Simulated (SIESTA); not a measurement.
A relaxation of cell and atoms of InAs (P1, 2 atoms in the cell) with SIESTA.

Method: GGA PBE, numerical atomic orbitals DZP, PseudoDojo PBE standard norm-conserving potentials (rewritten from UPF to PSML) run with SIESTA.

```
InAs
1.0
    0.00000     3.05356     3.05356
    3.05356     0.00000     3.05356
    3.05356     3.05356     0.00000
In As
1 1
Direct
  0.75188   0.75550   0.74800
  0.99812   0.99450   0.00200
```

Reference input (self-consistent single point, DFT, GGA PBE, numerical atomic orbitals DZP, PseudoDojo PBE standard norm-conserving potentials (rewritten from UPF to PSML)): XC.functional = GGA; XC.authors = PBE; potentials = PseudoDojo PBE standard; PAO.BasisSize = DZP; PAO.EnergyShift = 0.01 Ry; MeshCutoff = 350 Ry; kgrid.MonkhorstPack = 6 6 6; OccupationFunction = MP; OccupationMPOrder = 0; ElectronicTemperature = 1160.45 K; MaxSCFIterations = 150; SCF.Mixer.Method = Pulay. This run's input differs from it in these lines:

```diff
@@ -42,2 +42,7 @@
 Diag.ParallelOverK           true
+MD.TypeOfRun                 FIRE
+MD.Steps                     40
+MD.MaxForceTol               0.02 eV/Ang
+MD.VariableCell              true
+MD.MaxStressTol              0.05 GPa
 WriteForces                  true
```

The program printed (abridged):

```
        iscf     Eharris(eV)        E_KS(eV)     FreeEng(eV)     dDmax    Ef(eV) dHmax(eV)
   scf:    1    -4692.900207    -4692.473759    -4692.473981  1.344028 -3.918423  4.316366
   scf:    2    -4692.742373    -4692.611846    -4692.612321  0.023992 -3.932908  3.562150
   scf:    3    -4692.997070    -4692.857172    -4692.857618  0.092309 -3.920266  0.873059
   scf:    4    -4692.872550    -4692.867254    -4692.867685  0.039887 -4.053008  0.306868
   scf:    5    -4692.869495    -4692.868560    -4692.868996  0.008794 -4.041977  0.056762
   scf:    6    -4692.868592    -4692.868588    -4692.869027  0.002258 -4.023160  0.026456
   scf:    7    -4692.868608    -4692.868599    -4692.869037  0.000492 -4.023375  0.011516
   scf:    8    -4692.868603    -4692.868601    -4692.869039  0.000292 -4.023528  0.003127
mix: Pulay -- inversion failed, > SVD [rank/size] 5 / 7
   scf:    9    -4692.868602    -4692.868601    -4692.869040  0.000062 -4.023585  0.001358
   scf:   10    -4692.868602    -4692.868601    -4692.869040  0.000052 -4.023647  0.000033
   scf:   11    -4692.868601    -4692.868601    -4692.869040  0.000001 -4.023654  0.000004
SCF Convergence by DM+H criterion
max |DM_out - DM_in|         :     0.0000012166
max |H_out - H_in|      (eV) :     0.0000038584
SCF cycle converged after 11 iterations

Using DM_out to compute the final energy and forces

siesta: E_KS(eV) =            -4692.8686

siesta: E_KS - E_eggbox =     -4692.8686

siesta: Atomic forces (eV/Ang):
     1   -0.143978   -0.016158   -0.314488
   [... lines left out ...]
siesta: Pressure (static):         25.97694067  kBar
siesta: Pressure (total):         25.97694067  kBar
No target stress found, assuming hydrostatic MD.TargetPressure.
Target stress (kBar)
outcell: Cell volume (Ang**3)        :     59.8160
        iscf     Eharris(eV)        E_KS(eV)     FreeEng(eV)     dDmax    Ef(eV) dHmax(eV)
siesta: Pressure (static):          1.68669407  kBar
siesta: Pressure (total):          1.68669407  kBar
outcell: Cell volume (Ang**3)        :     59.8160
siesta: FreeEng =     -4692.880628
   [... lines left out ...]
               4dxy    4dyz    4dz2    4dxz    4dx2-y2 5dxy    5dyz    5dz2
               5dxz    5dx2-y2
   1 13.353   1.022   0.178   0.489   0.489   0.489   0.095   0.095   0.095
              1.992   1.992   1.992   1.992   1.992   0.100   0.100   0.069

              0.100   0.069

Species: As
Atom  Qatom  Qorb
               4s      4s      4py     4pz     4px     4py     4pz     4px
               3dxy    3dyz    3dz2    3dxz    3dx2-y2 4dxy    4dyz    4dz2
               4dxz    4dx2-y2
   2 14.647   1.366   0.194   0.566   0.566   0.566   0.400   0.400   0.400
              2.004   2.004   2.004   2.004   2.004   0.039   0.039   0.025

              0.039   0.025

mulliken: Qtot =       28.000

Mulliken Atomic Populations:
Atom #   charge [q] valence [e]  Species
     1    -0.352903   13.352903  In
     2     0.352903   14.647097  As
 Total    -0.000000
```

The relaxation ended unconverged. 

The starting cell comes from a database of computed structures (which also holds hypothetical and non-ambient phases and stackings), without a prior relaxation at this level. Its atoms were displaced at random from the sites of space group no. 216. Values carry the incompleteness of an atom-centred basis.

Cost on one core of a shared machine: roughly 5 min.
